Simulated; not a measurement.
# TiO2 with two functionals

Start from TiO₂ (space group C2/m, No. 12; a = 12.269 Å, b = 3.755 Å, c = 6.625 Å, α = 90.00°, β = 106.99°, γ = 90.00°; a cell from a computed database, its experimental status unchecked).

(Cell as relaxed with PBE.)

Levels (PAW): PBE (420 eV, scalar-relativistic without spin-orbit coupling); PBEsol (420 eV, spin-orbit coupling left out).

Each level relaxes its own structure.

```csv
quantity,PBE,PBEsol
volume per atom,12.16 Å³,11.81 Å³
space group,C2/m (No. 12),C2/m (No. 12)
band gap,2.76 eV,2.81 eV
gap character,"indirect, D → Γ","indirect, M₂–D (86 % along) → Γ"
```

PBE's volume per atom lies 0.35 Å³ above PBEsol's (3.0 %); PBE's band gap lies 0.05 eV below PBEsol's; they disagree on the gap character; the two agree on the space group. Neither level is exact; PBEsol is the comparison here, not a measurement.

Stability against distortions was not tested. The final runs are not spin-polarised. This is not the structure that TiO2 has at room temperature and ambient pressure.
